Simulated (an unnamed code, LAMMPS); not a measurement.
Amorphous Si, 512 atoms, melt quenched at 100 K/ps, density 0.99 of the crystal's. Cell 21.95 × 21.95 × 21.95 Å, Si512, 512 atoms. Prepared with EDIP (Si.edip) (LAMMPS): melt at 3000 K, cooled from 1700 to 500 K at 100 K/ps at fixed volume, minimised. 

Basis: localised support functions (accuracy medium) on a full density matrix. k-points: zone centre alone; occupations: Fermi-Dirac, 0.030 eV; spin polarisation not allowed. Scalar-relativistic, no spin-orbit coupling.

Geometry partly relaxed: the largest remaining force component is 0.407 eV/Å.

Task: Give the energy, gap and bonding at the level PBE, support functions at accuracy medium on the grid of 420 eV (unnamed code).

Result: 
energy over the perfect crystal(s), per atom: 0.311 eV/atom
electronic character of the cell: no gap resolved at this smearing
coordination (neighbours within 2.819 Å): 1.8 % 3-fold, 83.0 % 4-fold, 14.6 % 5-fold, 0.6 % 6-fold
Si-Si bonds, mean ± spread: 2.416 ± 0.085 Å
bond angles, mean ± spread: 107.4° ± 18.6°
pressure: -0.93 GPa
